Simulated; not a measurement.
Start from InN in the wurtzite structure (space group P6_3mc, No. 186; a = 3.537 Å, c = 5.714 Å).

Now apply this change: full substitution In → Ga; the structure is relaxed again.

Levels (PAW): PBEsol (420 eV, no spin-orbit coupling); PBEsol+SOC (420 eV, noncollinear with spin-orbit coupling).

The geometry is relaxed with PBEsol.

PBEsol lowest conduction level above the VBM at special points: Γ 1.88 eV; A 4.21 eV; L 4.30 eV; M 4.94 eV
PBEsol valence-band top at Γ: 0.00, 0.00, -0.04 eV
PBEsol gap character: direct at Γ
PBEsol electron mass: 0.16 mₑ along c, 0.17 mₑ across (at Γ)

What does PBEsol+SOC give at this geometry for the lowest conduction level above the VBM at special points, valence-band top at Γ, gap character and electron mass?

The lowest conduction level above the VBM at special points becomes Γ 1.87 eV; A 4.20 eV; L 4.30 eV; M 4.94 eV (PBEsol: Γ 1.88 eV; A 4.21 eV; L 4.30 eV; M 4.94 eV); the valence-band top at Γ (three highest Kramers pairs, from the VBM) goes from 0.00, 0.00, -0.04 eV to 0.00, -0.01, -0.05 eV; the gap character stays direct at Γ; the electron mass is still 0.16 mₑ along c, 0.17 mₑ across (at Γ).

Single points use the geometry relaxed with PBEsol. The spin-orbit shifts are approximate. Masses are band curvatures over ±0.01 Å⁻¹ around the edge. Stability against distortions was not tested. The runs without spin-orbit coupling are not spin-polarised. The zero or small gap of InN can change with the level of theory.
